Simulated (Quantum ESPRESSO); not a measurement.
Several settings converged on Sc (P6_3/mmc, 2 atoms in the cell)

```
Sc
1.0
    1.65996    -2.87514     0.00000
    1.65996     2.87514     0.00000
    0.00000     0.00000     5.28581
Sc
2
Cartesian
  1.65996   0.95838   1.32145
  1.65996  -0.95838   3.96436
```

Base method: PBE, SSSP 1.1.2 efficiency (PBE) pseudopotentials (plane waves; Quantum ESPRESSO 7.5).

Base settings: ecutwfc = 60 Ry; occupations = smearing; smearing = fd; degauss = 0.0073499 Ry; potentials = {Sc: Sc_ONCV_PBE-1.0.oncvpsp.upf}; K_POINTS = automatic 9 9 5 0 0 0; conv_thr = 1e-11 Ry.

The count of work is k-points × plane waves × bands × iterations; it is no time. Core times come from one kind of shared machine, to one figure; runs under 30 s give none.

**Zone-centre phonons against the mesh**

In this ladder: ph.x.tr2_ph = 1e-14; ph.x.fildyn = dyn.G; dynmat.x.fildyn = dyn.G; dynmat.x.asr = crystal.

Frequencies are those of the unrelaxed cell, without the LO-TO term of polar crystals.

Only quantities that move along the ladder and can be compared are tabulated.

| K_POINTS | highest zone-centre frequency (cm⁻¹) |
|---|---|
| automatic 3 3 2 0 0 0 | 206.8 |
| automatic 5 5 3 0 0 0 | 203.4 |
| automatic 7 7 4 0 0 0 | 202.5 |
| automatic 11 11 6 0 0 0 | 203.6 |
| automatic 17 17 9 0 0 0 | 203.6 |

Coarsest K_POINTS that holds the highest zone-centre frequency within 2 cm⁻¹ of the last step, with all finer ones: automatic 5 5 3 0 0 0; the step before is off by 3.2 cm⁻¹.

**The size of a vacancy's supercell**

On Sc (P6_3/mmc, 4 atoms in the cell), and larger cells.

Steps: 2 x 1 x 1 supercell, one Sc atom taken out, nothing relaxed; 2 x 2 x 1 supercell, one Sc atom taken out, nothing relaxed; and so on, with the mesh thinned in proportion.

Only quantities that move along the ladder and can be compared are tabulated.

| atoms | unrelaxed vacancy energy (eV) | count of work / last | core time / last (rough) |
|---|---|---|---|
| 4 | 1.961 | 0.40 | 0.2 |
| 8 | 2.308 | 0.31 | 0.3 |
| 16 | 2.137 | 1.0 | 1 |

Smallest size that holds the unrelaxed vacancy energy within 0.1 eV: not settled: the last two steps still differ by 0.17 eV, over half the tolerance, so the ladder does not show it.

On the base run: the starting cell has typed, rounded lattice constants, without a prior relaxation at this level. Its lattice was rescaled by up to half a per cent.
